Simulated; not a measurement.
# A computed series for MgSe: response to strain

Base system: MgSe in the rock salt structure (space group Fm-3m, No. 225).

```yaml
crystal:
  lattice:
    - [0.00000, 2.73608, 2.73608]
    - [2.73608, 0.00000, 2.73608]
    - [2.73608, 2.73608, 0.00000]
  atoms:
    - { symbol: Se, position: [0.00000, 0.00000, 0.00000] }
    - { symbol: Mg, position: [0.50000, 0.50000, 0.50000] }
```

Cartesian axes are those of the cell as printed.

Strains are applied to the cell and any free atomic positions relax; under biaxial strain the out-of-plane vector relaxes too.

The values are results of plane-wave PAW DFT at the r2SCAN level (unnamed code 500 eV), no spin-orbit coupling, not measurements.

Candidates:
(a) tensor shear ε_xy = −1.51 %
(b) biaxial strain +2.99 %, plane normal [001], relaxed out of plane
(c) isotropic strain −1.46 %
(d) isotropic strain −1.91 %
(e) biaxial strain −4.29 %, plane normal [110], relaxed out of plane

Base values:

```
Quantity    Value
--------  -------
Band gap  2.48 eV
```

Q: Order them by band gap, highest first.

A: (d) isotropic strain −1.91 % (2.58 eV), (c) isotropic strain −1.46 % (2.55 eV), (a) tensor shear ε_xy = −1.51 % (2.30 eV), (b) biaxial strain +2.99 %, plane normal [001], relaxed out of plane (2.21 eV), (e) biaxial strain −4.29 %, plane normal [110], relaxed out of plane (1.89 eV)

Semilocal Kohn–Sham gaps tend to fall short of experiment. Whether these cells are dynamically stable was not tested.
